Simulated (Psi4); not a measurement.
Psi4 1.11, CCSD/cc-pvdz, cc_type conv, scf_type pk, freeze_core True: CC[C@H](F)[SiH2]Cl, 14 atoms. The geometry is a generated start, not checked to be a minimum at this level.

```yaml
task: energy
method: ccsd
basis: cc-pvdz
cc_type: conv
scf_type: pk
freeze_core: true
guess: auto, which took SAD (default)
diis_max_vecs: 10 (default)
scf_initial_accelerator: adiis (default)
e_convergence: 1e-08 (default)
d_convergence: 1e-08 (default)
basis_functions: 132
```

On 4 threads. Build: conda-forge: OpenMP (LLVM), MKL, Libint2. One run each, on a shared machine, so no times are given.

Values of memory tried: 8 GB, 4 GB, 2 GB, 1 GB, 0.5 GB, 0.3 GB.

Question: What happens as the memory setting falls?

Answer: It runs down to 0.3 GB, the lowest tried, with the same result. At 8 GB: SCF: PK in core. From 0.5 GB down: SCF: PK on disk.

| memory | path | peak memory |
|---|---|---|
| 8 GB | SCF: PK in core | 2.1 GiB |
| 4 GB | SCF: PK in core | 2.1 GiB |
| 2 GB | SCF: PK in core | 1.8 GiB |
| 1 GB | SCF: PK in core | 1.1 GiB |
| 0.5 GB | SCF: PK on disk | 0.95 GiB |
| 0.3 GB | SCF: PK on disk | 0.77 GiB |

Peak memory is the kernel's count for the largest process, libraries included and scratch files not. The peak passes the setting at 1 GB, 0.5 GB, 0.3 GB: it is no hard cap.
